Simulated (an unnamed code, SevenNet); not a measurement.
For Cs2O (R-3m, No. 166), the machine-learned potential SevenNet-l3i5 (trained on PBE and PBE+U data) gives:

- equilibrium lattice constant a = 4.272 Å
- c axis length = 20.618 Å

### Question
What does HSE06 (PAW; the unnamed code) give for the same quantities?

### Answer

- lattice constant a: 4.218 Å (drops by 1.3 %)
- lattice parameter c: 21.882 Å (grows by 6.1 %)

Changes are worked out from the printed values.

Unless a cell is named, each level is at its own relaxed cell (SevenNet-l3i5 36.21, HSE06 37.45 Å³/atom).

The unnamed code's density-functional and Hartree–Fock values are scalar-relativistic unless marked +SOC, with PAW data made under PBE.
